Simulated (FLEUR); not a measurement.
## Several settings converged on TiC (I4mm, 2 atoms in the cell)

```yaml
crystal:
  lattice:
    - [0.00000, 2.15850, 2.15850]
    - [2.15850, 0.00000, 2.15850]
    - [2.15850, 2.15850, 0.00000]
  atoms:
    - { symbol: Ti, position: [0.01158, 0.01158, 0.98842] }
    - { symbol: C, position: [0.50000, 0.50000, 0.50000] }
```

Base method: PBE, all-electron FLAPW (FLEUR), scalar-relativistic valence in FLEUR.

Base settings: Kmax = 4.6 1/bohr; GmaxXC = 18.4 1/bohr; xcFunctional = pbe; jspins = 1; l_soc = F; mode = hist; fermiSmearingEnergy = 0.00367493 Htr; mesh (inpgen div1-3) = 5 5 5; inpgen gamma flag = false; Gmax = 18.4 1/bohr.

**The setting Gmax**

Moved along: GmaxXC.

The mesh stays at the base's, so the ladder's end is converged at best in this setting alone.

Only quantities that move along the ladder and can be compared are tabulated.

```tsv
Gmax	free energy less the last step's (meV/atom)
10.1 1/bohr	4.57
11.5 1/bohr	-1.19
13.8 1/bohr	0.08
16.1 1/bohr	-0.02
18.4 1/bohr	0.01
20.7 1/bohr	0.00
23 1/bohr	0.00
```

Coarsest Gmax that holds the free energy within 0.5 meV/atom of the last step, with all finer ones: 13.8 1/bohr; the step before is off by 1.2 meV/atom.

**The density cutoff**

Moved along: GmaxXC.

The second cell is the first with its lattice scaled by 0.98.

The mesh stays at the base's, so the ladder's end is converged at best in this setting alone.

Only quantities that move along the ladder and can be compared are tabulated.

| Gmax | free energy less the last step's (meV/atom) | energy of the compressed cell less the first (meV/atom) |
|---|---|---|
| 9.2 1/bohr | 4.65 | 43.62 |
| 10.3 1/bohr | 4.57 | 43.48 |
| 11.3 1/bohr | 0.14 | 43.95 |
| 13 1/bohr | -0.71 | 43.94 |
| 14.5 1/bohr | 0.31 | 43.93 |
| 15.9 1/bohr | -0.01 | 43.94 |
| 18.4 1/bohr | 0.00 | 43.94 |

Coarsest Gmax that holds the energy of the compressed cell less the first within 0.2 meV/atom of the last step, with all finer ones: 11.3 1/bohr; the step before is off by 0.46 meV/atom.

Coarsest Gmax that holds the free energy within 2 meV/atom of the last step, with all finer ones: 11.3 1/bohr; the step before is off by 4.6 meV/atom.

The energy difference between the two cells stays within 1 meV/atom of the last step's from 9.2 1/bohr on, the total only from 11.3 1/bohr on: much of the error is common to both cells and cancels.

Two neighbours can agree and both be off: 9.2 1/bohr and 10.3 1/bohr differ by 0.08 meV/atom in the free energy, yet lie about 4.6 meV/atom from the last step.

On the base run: the starting cell has typed, rounded lattice constants, without a prior relaxation at this level. Its lattice was rescaled by up to half a per cent. One atom was moved a little off its site on purpose. Spin polarisation is off. Values depend on the basis (sphere radii, cutoffs, local orbitals), which need not be converged.
